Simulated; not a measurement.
Start from LaFePO (space group P4/nmm, No. 129; a = 3.8825 Å, c = 8.3755 Å; non-magnetic; a cell from a computed database, its experimental status unchecked).

Computed with PBEsol (PAW; 420 eV plane waves; spin-orbit coupling left out).

Before the change:

- Volume per atom = 15.78 Å³

The change: a hydrostatic pressure of 7.5 GPa.

Estimate the effect on the volume per atom.

The volume per atom shrinks by 0.905 Å³ (15.78 Å³ → 14.88 Å³).

Load acts through the strain it causes; cell and atoms are relaxed under it. No phonon test of stability was made. Competing high-pressure phases were not computed. Starting moments died away, wholly or in part, for the base; another magnetic solution may exist. No Hubbard U is applied and the magnetic state is the run's own (LaFePO not spin-polarised; LaFePO non-magnetic); other magnetic orders, which need larger cells, were not tried and can change the gap. The final runs are not spin-polarised.
